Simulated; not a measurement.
## Hg4Pt: element substitutions

Base system: Hg$_{4}$Pt (space group Im-3m, No. 229; a = 6.230 Å).

Each row replaces one element on all its sites; cell and atoms are relaxed.

Computed with PBEsol (plane waves to 420 eV, PAW, spin-orbit coupling left out).

```csv
case,density,shortest interatomic distance
base,13.70 g/cm³,2.697 Å
Hg → Tl,11.98 g/cm³,2.835 Å
Pt → Si,(withheld),(withheld)
Hg → Pb,11.46 g/cm³,2.888 Å
```

Task: What belongs in the blanks?

Result: 
- Pt → Si, density: 11.33 g/cm³
- Pt → Si, shortest interatomic distance: 2.703 Å

Whether these cells are dynamically stable was not tested. As relaxed here, Tl4Pt, Hg4Si and PtPb4 are hypothetical phases, not in the database extracts checked. All final runs are without spin polarisation. Tl4Pt and PtPb4 have a high density of states at the Fermi level and may be magnetic at this level.

The program is a first-principles code.
